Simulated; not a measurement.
**How far to go with the plane-wave cutoff: CeO2 (I4mm, 3 atoms in the cell)**

```
CeO2
1.0
    0.00000     2.69148     2.69148
    2.69148     0.00000     2.69148
    2.69148     2.69148     0.00000
Ce O
1 2
Direct
  0.00929   0.00929   0.99071
  0.25000   0.25000   0.25000
  0.75000   0.75000   0.75000
```

Computed with PBE (plane waves, PAW).

Base settings: basis.ecutwfc = 420 eV; kpoints.mp_grid.grid = 8 8 8; hamiltonian.xc = pbe; hamiltonian.pseudopotentials = {kind: paw} (the program's default PAW files); scf.occupations.method = fermi_dirac; scf.occupations.width = 0.01 eV.

The second cell is the first with its lattice scaled by 0.98.

The mesh stays at the base's, so the ladder's end is converged at best in this setting alone.

The first pressure column holds the program's estimate of the finite-basis (Pulay) stress, which hides part of the cutoff error; the other is without it.

Only quantities that move along the ladder and can be compared are tabulated.

These are the values that this program gave, and no reference. Cerium is formally Ce4+ here, with an empty 4f shell.

The count of work is k-points × plane waves × bands × iterations; it is no time. 

The starting cell has typed, rounded lattice constants, without a prior relaxation at this level. Its lattice was rescaled by up to half a per cent. One atom was moved a little off its site on purpose. The 4f states are treated without U or exact exchange, which can misplace these empty levels in the gap region. Spin-orbit terms are left out. In the base run, with a pressure of about 9 GPa the cell is away from its equilibrium volume at this level.

| basis.ecutwfc | free energy less the last step's (meV/atom) | energy of the compressed cell less the first (meV/atom) | pressure (GPa) | pressure without the Pulay estimate (GPa) | largest difference of a force vector from the last step's (eV/Å) | count of work / last |
|---|---|---|---|---|---|---|
| 145 eV | 17051.11 | 164.59 | 43.90 | -452.47 | 1.518 | 0.11 |
| 170 eV | 9544.45 | 22.37 | -4.81 | -308.23 | 1.062 | 0.12 |
| 190 eV | 5992.30 | 47.04 | -7.73 | -224.75 | 0.345 | 0.18 |
| 210 eV | 3793.32 | -27.45 | -5.39 | -162.09 | 0.278 | 0.19 |
| 230 eV | 2293.81 | 55.43 | 3.90 | -108.72 | 0.462 | 0.17 |
| 250 eV | 1340.30 | 61.43 | 9.31 | -68.37 | 0.241 | 0.16 |
| 295 eV | 357.83 | 71.59 | 7.73 | -17.11 | 0.034 | 0.22 |
| 335 eV | 110.64 | 73.72 | 8.94 | -0.83 | 0.028 | 0.22 |
| 380 eV | 22.30 | 75.70 | 8.98 | 6.32 | 0.000 | 0.27 |
| 420 eV | 4.69 | 75.21 | 8.84 | 8.23 | 0.001 | 0.27 |
| 460 eV | 1.52 | 75.10 | 8.83 | 8.74 | 0.000 | 0.33 |
| 505 eV | 1.16 | 75.07 | 8.82 | 8.81 | 0.000 | 0.35 |
| 565 eV | 0.91 | 75.04 | 8.82 | 8.79 | 0.000 | 0.45 |
| 630 eV | 0.60 | 75.01 | 8.81 | 8.79 | 0.000 | 0.51 |
| 735 eV | 0.49 | 74.99 | 8.81 | 8.80 | 0.000 | 0.66 |
| 840 eV | 0.31 | 74.99 | 8.81 | 8.79 | 0.000 | 0.77 |
| 1010 eV | 0.00 | 74.99 | 8.81 | 8.80 | 0.000 | 1.0 |

Coarsest basis.ecutwfc that holds the pressure within 1 GPa of the last step, with all finer ones: 335 eV, at 0.22 of the last step's count of work; the step before is off by 1.1 GPa.

Coarsest basis.ecutwfc that holds the pressure without the Pulay estimate within 0.2 GPa of the last step, with all finer ones: 460 eV, at 0.33 of the last step's count of work; the step before is off by 0.57 GPa.

State of the free energy at the end of the ladder: still drifting one way, by 0.49 meV/atom over the last two steps, so the last step is no safe reference.

The energy difference between the two cells stays within 1 meV/atom of the last step's from 380 eV on, the total only from 565 eV on: much of the error is common to both cells and cancels.

At the lowest cutoff the pressure without the Pulay estimate lies 461 GPa under the last step's, the usual sign of Pulay stress in an incomplete plane-wave basis.

Keys are those of the program.
